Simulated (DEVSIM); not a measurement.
Device: Mo/ZrO2/n-Ge capacitor, at 300 K.

```
layer (left to right)  material  thickness (nm)  Nd (cm⁻³)
---------------------  --------  --------------  ---------
1                          ZrO2            2.30          -
2                            Ge             460     1.7e18
```

Metal gate on the left, work function 4.6 eV. Fixed charge at the semiconductor interface 4.7e10 cm⁻² (in units of +e); no interface traps.

The device is made up for the run: typed textbook-type constants, with dimensions and the other settings drawn at random. Values at 300 K.

```tsv
parameter	ZrO2	Ge
gap (eV)	5.7	0.664
affinity (eV)	2.6	4
permittivity	25	16
Nc (cm⁻³)	-	1.04e19
Nv (cm⁻³)	-	6e18
```

DEVSIM, 1D Poisson equation in equilibrium, Boltzmann statistics, complete ionisation; no quantum confinement or tunnelling. Metal contacts follow the ideal Schottky-Mott rule: no Fermi-level pinning, no interface dipoles.

Base results: flat-band voltage (V) 0.55; capacitance of the dielectric stack (μF/cm²) 9.62; minimum of the low-frequency capacitance (μF/cm²) 0.619.

What follows from this one change: interface trap density 0 → 2e+12 cm^-2 eV^-1?

flat-band voltage little changed (0.56 V); capacitance of the dielectric stack little changed (9.62 μF/cm²); minimum of the low-frequency capacitance 0.619 → 0.892 μF/cm².

What follows from this one change: gate work function 4.6 → 4.3 eV?

flat-band voltage 0.55 → 0.25 V; capacitance of the dielectric stack little changed (9.62 μF/cm²); minimum of the low-frequency capacitance little changed (0.619 μF/cm²).

What follows from this one change: fixed charge 4.7e+10 → 6.647e+12 cm^-2?

flat-band voltage 0.55 → 0.44 V; capacitance of the dielectric stack little changed (9.62 μF/cm²); minimum of the low-frequency capacitance little changed (0.620 μF/cm²).

What follows from this one change: ZrO2 thickness 0.0023 → 0.0013 μm?

flat-band voltage little changed (0.55 V); capacitance of the dielectric stack 9.62 → 17.0 μF/cm²; minimum of the low-frequency capacitance 0.619 → 0.643 μF/cm².
